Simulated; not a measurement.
Results of PBE-D4 (PAW) for Ca(OH)₂ (P-3m1, No. 164).

Numerical settings: plane-wave cutoff 500 eV, scalar-relativistic PAW data made under PBE.

Computed at the level's own relaxed cell.

Q: Give the computed equilibrium volume per atom, equilibrium lattice constant a and lattice parameter c.

A: 
* **equilibrium volume per atom**: 10.81 Å³/atom
* **equilibrium lattice constant a**: 3.594 Å
* **lattice parameter c**: 4.832 Å

Note: the relaxation could not lower the start's symmetry, so the cell can be a saddle point above a distorted one.

Computed values are for the static lattice.

The program is an electronic-structure code.
